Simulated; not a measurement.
The parent structure is BN in the h-BN type structure (space group P6_3/mmc, No. 194; a = 2.500 Å, c = 6.413 Å; layered, stacked along the Cartesian z axis).

It is then changed as follows: cell and atoms relaxed at a pressure of 18 GPa.

Levels (PAW, earlier PAW set): PBEsol-D3(BJ) (420 eV, spin-orbit coupling left out); r2SCAN (500 eV, without spin-orbit coupling).

The geometry is relaxed with PBEsol-D3(BJ).

| Item | Result |
|---|---|
| PBEsol-D3(BJ) lowest conduction level above the VBM at special points | M 4.04 eV; H 4.26 eV; L 4.38 eV; K 5.67 eV |
| PBEsol-D3(BJ) gap character | indirect, K–Γ (26 % along) → L–M (57 % along) |
| PBEsol-D3(BJ) smallest direct gap | 4.25 eV |

With r2SCAN at the same geometry, the lowest conduction level above the VBM at special points changes from M 4.04 eV; H 4.26 eV; L 4.38 eV; K 5.67 eV to M 4.77 eV; H 5.05 eV; L 5.12 eV; K 6.43 eV; the gap character stays indirect, K–Γ (26 % along) → L–M (57 % along); the smallest direct gap goes up by 0.735 eV to 4.99 eV.

Single points use the geometry relaxed with PBEsol-D3(BJ). Their cutoffs differ, which shifts pressures a little. From pressure 18 GPa on, the axis ratios lie over 15 % from the base's, so the cell there is far from its starting form. Load acts through the strain it causes; cell and atoms are relaxed under it. No phonon test of stability was made. Competing high-pressure phases were not computed.
